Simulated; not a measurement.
An input (PBE (plane waves to 420 eV, PAW, without spin-orbit coupling)):

Input:
```yaml
crystal:
  lattice:
    - [0, 2.8057462823, 2.8197750137]
    - [2.8057462823, 0, 2.8197750137]
    - [2.8057462823, 2.8057462823, 0]
  atoms:
    - { symbol: Ag, position: [0, 0, 0] }
    - { symbol: Cl, position: [0.5, 0.5, 0.5] }
basis: { ecutwfc: 420, ecutrho_ratio: 4, xc_grid: 2, fft_grid_basis: typed }
kpoints: { mp_grid: { grid: [10, 10, 10] } }
hamiltonian:
  xc: pbe
  dispersion: none
  pseudopotentials: { kind: paw }
scf: { occupations: { method: fermi_dirac, width: 0.05 }, convergence: { dr2_threshold: 0.0000000002 } }
relax: { f_tol: 0.005, max_steps: 50 }
output: { forces: true, stress: true }
checkpoint: { write: state.ck, write_every: 1000 }
```

Task: Which symmetry and how many k-points will the program report, and about how many plane waves at Γ?

Result: Space group I4/mmm (ITA 139) with 16 operations, k-points 102 of 1000, and 893 plane waves at Γ.

Task: And the final pressure?

Result: -0.20 GPa (compression positive).

The cells carry an imposed strain or load. Whether these cells are dynamically stable was not tested. The cell was made from AgCl in the rock salt structure (space group Fm-3m, No. 225) by this change: uniaxial strain ε_zz = +0.50 %.
